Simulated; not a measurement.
Take TlBiS2 (space group R-3m, No. 166; a = 4.157 Å, c = 22.334 Å (hexagonal axes)) as the base. Axes: x lies along a and z along c of the hexagonal cell.

Calculations: DFT with PBE, PAW potentials and a 420 eV plane-wave cutoff, no spin-orbit coupling.

For the base:

```
Property   Result
--------  -------
Band gap  0.50 eV
```

Perturbation: the cell is compressed by 1.80 % along x with no lateral relaxation, atoms relaxed at fixed cell.

Task: What happens to the energy relative to the base and band gap?

Result: The energy rises by 2.2 meV/atom; the band gap decreases by 0.025 eV to 0.47 eV.

With Bi and Tl present, leaving out spin-orbit coupling can change the band edges. The cells carry an imposed strain or load. No phonon test of stability was made.
